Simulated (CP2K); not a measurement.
Worked example: self-consistent single point of a (110) slab of AlSb (cut from a parent of space group no. 216; 8 atoms in the cell) in CP2K.

Level of theory: PBE, GPW, DZVP-MOLOPT-PBE-GTH basis, GTH-PBE potentials (POTENTIAL_UZH) (CP2K).

The change in words: vacuum of 8 angstrom (first run: 14 Å); SURFACE_DIPOLE_CORRECTION: default → T. Reference geometry:
```xyz
8
Lattice="6.1216 0.0000 0.0000 0.0000 4.3286 0.0000 0.0000 0.0000 20.4929" Properties=species:S:1:pos:R:3 pbc="T T T"
Al     0.0000     1.0822     9.1643
Al     3.0608     3.2465     7.0000
Al     0.0000     1.0822    13.4929
Al     3.0608     3.2465    11.3286
Sb     1.5304     1.0822     7.0000
Sb     4.5912     3.2465     9.1643
Sb     1.5304     1.0822    11.3286
Sb     4.5912     3.2465    13.4929
```

Reference input (self-consistent single point, DFT PBE, GPW, DZVP-MOLOPT-PBE-GTH basis, GTH-PBE potentials (POTENTIAL_UZH)): CUTOFF = 400 Ry; REL_CUTOFF = 50 Ry; SMEAR/METHOD = FERMI_DIRAC; ELECTRONIC_TEMPERATURE = 116.05 K; KPOINTS/SCHEME = MONKHORST-PACK 2 3 1; GAMMA_CENTERED = T; XC_FUNCTIONAL = PBE; Al/BASIS_SET = DZVP-MOLOPT-PBE-GTH-q3; Al/POTENTIAL = GTH-PBE-q3; Sb/BASIS_SET = DZVP-MOLOPT-PBE-GTH-q5; Sb/POTENTIAL = GTH-PBE-q5; METHOD = GPW. This run's input differs from it in these lines:

```diff
@@ -11,2 +11,4 @@
     POTENTIAL_FILE_NAME POTENTIAL_UZH
+    SURFACE_DIPOLE_CORRECTION T
+    SURF_DIP_DIR Z
     &QS
@@ -66,3 +68,3 @@
       B 0.00000000 4.32861100 0.00000000
-      C 0.00000000 0.00000000 20.49289400
+      C 0.00000000 0.00000000 14.49288700
       PERIODIC XYZ
@@ -71,10 +73,10 @@
       SCALED
-      Al       0.00000000     0.25000000     0.44719400
-      Al       0.50000000     0.75000000     0.34158200
-      Al       0.00000000     0.25000000     0.65841800
-      Al       0.50000000     0.75000000     0.55280600
-      Sb       0.25000000     0.25000000     0.34158200
-      Sb       0.75000000     0.75000000     0.44719400
-      Sb       0.25000000     0.25000000     0.55280600
-      Sb       0.75000000     0.75000000     0.65841800
+      Al       0.00000000     0.25000000     0.42533200
+      Al       0.50000000     0.75000000     0.27599700
+      Al       0.00000000     0.25000000     0.72400300
+      Al       0.50000000     0.75000000     0.57466800
+      Sb       0.25000000     0.25000000     0.27599700
+      Sb       0.75000000     0.75000000     0.42533200
+      Sb       0.25000000     0.25000000     0.57466800
+      Sb       0.75000000     0.75000000     0.72400300
     &END COORD
```

The program printed (abridged):

```
 SCF WAVEFUNCTION OPTIMIZATION

  Step     Update method      Time    Convergence         Total energy    Change

 *******************************************************************************
 *   ___                                                                       *
 *  /   \                                                                      *
 * [ABORT]                                                                     *
 *  \___/       Dipole correction needs more vacuum space above the surface    *
 *    |                                                                        *
   [... lines left out ...]
 * / \                                                    surface_dipole.F:207 *
 *******************************************************************************

 ===== Routine Calling Stack =====

            9 calc_dipsurf_potential
            8 qs_ks_build_kohn_sham_matrix
            7 rebuild_ks_matrix
            6 qs_ks_update_qs_env
            5 scf_env_do_scf_inner_loop
            4 scf_env_do_scf
            3 qs_energies
            2 qs_forces
            1 CP2K
Abort(1) on node 0 (rank 0 in comm 0): application called MPI_Abort(MPI_COMM_WORLD, 1) - process 0
```

The program stopped with an error. 

The starting cell has typed, rounded lattice constants, without a prior relaxation at this level. The slab is cut from that crystal, and its faces are unrelaxed. Its lattice was rescaled by up to half a per cent. Values carry the incompleteness of an atom-centred basis.
